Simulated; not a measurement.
Base system: ZnCu2SnS4 (space group I-4, No. 82; a = 5.4683 Å, c = 10.9350 Å). Axes: x, y, z lie along a, b, c of the conventional cell.

Calculations: PBE (plane waves to 420 eV, PAW, spin-orbit coupling left out).

Before the change:

- Pressure: 0.0 GPa

One thing is altered: uniaxial strain ε_xx = −1.50 %, all other strain components held at zero, atoms relaxed at fixed cell.

Problem. What happens to the energy relative to the base and pressure?

Solution. The energy rises by 1.3 meV/atom; the pressure (mean of the normal stresses, compression positive) goes from zero to 1.1 GPa.

Stability against distortions was not tested. All final runs are without spin polarisation. Gaps under 0.05 eV, about the width of the smearing, are given as zero.

The program is a quantum-chemistry and plane-wave code.
